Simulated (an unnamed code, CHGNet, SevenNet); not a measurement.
NiAs-type CoSb: properties by level of theory

```tsv
level (code)	lattice constant a (Å)	c axis length (Å)
CHGNet-r²SCAN	3.908	5.012
SevenNet-0	3.874	5.214
LDA (unnamed code)	3.789	5.081
PBE (unnamed code)	3.881	5.194
PBE+SOC (unnamed code)	3.881	5.195
PBEsol (unnamed code)	3.825	5.119
```

The unnamed code's density-functional and Hartree–Fock values are scalar-relativistic unless marked +SOC, with PAW data made under PBE.

The crystal itself was run without spin with LDA, PBE, PBEsol; a magnetic state was not tried in these runs.

The computed numbers hold no vibrational or temperature effects.

The unnamed code is an electronic-structure program.
